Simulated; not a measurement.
The parent structure is TiO$_{2}$ in the rutile structure (space group P4_2/mnm, No. 136; a = 4.5916 Å, c = 2.9391 Å).

Modification: an isotropic linear strain of −2.43 %, atoms relaxed at fixed cell.

Levels (PAW, earlier PAW set): PBEsol (420 eV, no spin-orbit coupling); r2SCAN (500 eV, without spin-orbit coupling); HSE06 (420 eV, no spin-orbit coupling); PBEsol+SOC (420 eV, noncollinear with spin-orbit coupling).

One geometry, relaxed with PBEsol, under each level:

The valence-band top lists the three highest levels at Γ (Kramers pairs under SOC), from the VBM.

```csv
level,band gap,lowest conduction level above the VBM at special points,valence-band top at Γ,electron mass,pressure
PBEsol,1.95 eV,Γ 1.95 eV; M 1.98 eV; R 2.02 eV; X 2.72 eV,"0.00, -0.50, -0.50 eV","0.49 mₑ along c, 1.0 mₑ across (at Γ)",20.37 GPa
r2SCAN,2.35 eV,Γ 2.35 eV; M 2.38 eV; R 2.44 eV; X 3.12 eV,–,–,23.59 GPa
HSE06,3.53 eV,Γ 3.53 eV; M 3.55 eV; R 3.61 eV,–,–,–
PBEsol+SOC,1.95 eV,Γ 1.95 eV; M 1.98 eV; R 2.01 eV; X 2.72 eV,"0.00, -0.48, -0.51 eV","0.49 mₑ along c, 1.0 mₑ across (at Γ)",20.37 GPa
```

Single points use the geometry relaxed with PBEsol. Their cutoffs differ, which shifts pressures a little. The spin-orbit shifts are approximate. Effective masses come from finite differences of ±0.01 Å⁻¹. No phonon test of stability was made. The runs without spin-orbit coupling are not spin-polarised.
